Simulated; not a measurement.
Start of a relaxation of Ga(P,As,Sb) alloy cell Ga8As5PSb2 (zinc blende start), prepared with a machine-learned potential:

```xyz
16
Lattice="0.0000 5.8348 5.8348 5.8347 0.0007 5.8341 5.8347 5.8341 0.0007" Properties=species:S:1:pos:R:3 pbc="T T T"
Ga     0.1269    -0.0049     0.0049
Ga     2.9463     2.8018    -0.1149
Ga     2.8713    -0.0638     2.8529
Ga     5.9616     2.9223     2.9125
Ga    -0.0787     2.8532     2.9816
Ga     2.9463     5.9497     3.0330
Ga     2.8713     2.9819     5.8986
Ga     5.7560     5.8990     5.7706
As     1.4504     1.4820     1.4701
Sb     4.3371     4.3757     1.4591
Sb     4.3512     1.4591     4.3757
As     7.2851     4.3875     4.3994
As     1.4504     4.3647     4.3528
P      4.3871     7.2931     4.3765
As     4.3997     4.3765     7.2931
As     7.2851     7.2702     7.2821
```

The numbers are results of PBE (plane waves to 420 eV, PAW), not measurements. No spin–orbit coupling. Its k-point mesh 4×4×4, Fermi–Dirac width 0.01 eV.

Held fixed: nothing of the cell; free forces relaxed under 0.03 eV/Å.

Question: What does it relax into, and how much energy is released?

Answer: The energy falls by 0.125 eV, and the end has space group Imm2, which the start had and the run cannot lower.

```xyz
16
Lattice="0.0000 5.8415 5.8415 5.8435 0.0042 5.8373 5.8435 5.8373 0.0042" Properties=species:S:1:pos:R:3 pbc="T T T"
Ga     0.1176     0.0000     0.0000
Ga     2.9073     2.8377    -0.0788
Ga     2.8690    -0.0536     2.8630
Ga     5.9611     2.9207     2.9208
Ga    -0.0421     2.8927     2.9488
Ga     2.9073     5.9204     3.0038
Ga     2.8690     2.9785     5.8951
Ga     5.8014     5.8695     5.8135
As     1.4627     1.4623     1.4598
Sb     4.3818     4.3790     1.4625
Sb     4.3783     1.4625     4.3790
As     7.3062     4.3805     4.3831
As     1.4627     4.3817     4.3792
P      4.3731     7.2998     4.3832
As     4.3728     4.3832     7.2998
As     7.3062     7.2999     7.3025
```
